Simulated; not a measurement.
**Effect of pressure 9 GPa on GaSe**

Consider GaSe in the beta-GaS type structure (space group P6_3/mmc, No. 194; a = 3.769 Å, c = 15.964 Å; layered, stacked along the Cartesian z axis).

The change: a hydrostatic pressure of 9 GPa.

Calculations: PBE-D3(BJ) (PAW, no SOC), earlier PAW set. Settings: 10×10×2 k-points, 0.05 eV Fermi–Dirac smearing.

The volume per atom falls by 3.82 Å³ (24.55 Å³ → 20.73 Å³) and the density goes up by 0.926 g/cm³ (5.03 g/cm³ → 5.95 g/cm³). The c/a ratio falls by 0.127, from 4.235 to 4.108 and the shortest interatomic distance decreases by 0.0833 Å (2.444 Å → 2.360 Å). The enthalpy H = E + PV relative to the base's energy comes out as +1.25 eV/atom and the band gap falls by 0.364 eV (0.87 eV → 0.50 eV) (an upper bound: an edge found on the path is not a true extremum; the changed cell).

Final structure:

```
GaSe
1.0
    3.59917     0.00000     0.00000
   -1.79958     3.11697     0.00000
    0.00000     0.00000    14.78604
Ga Se
4 4
Direct
  0.33333   0.66667   0.17018
  0.66667   0.33333   0.67018
  0.66667   0.33333   0.82982
  0.33333   0.66667   0.32982
  0.33333   0.66667   0.58847
  0.66667   0.33333   0.08847
  0.66667   0.33333   0.41153
  0.33333   0.66667   0.91153
```

Load acts through the strain it causes; cell and atoms are relaxed under it. No phonon test of stability was made. No other phases were tried under pressure.
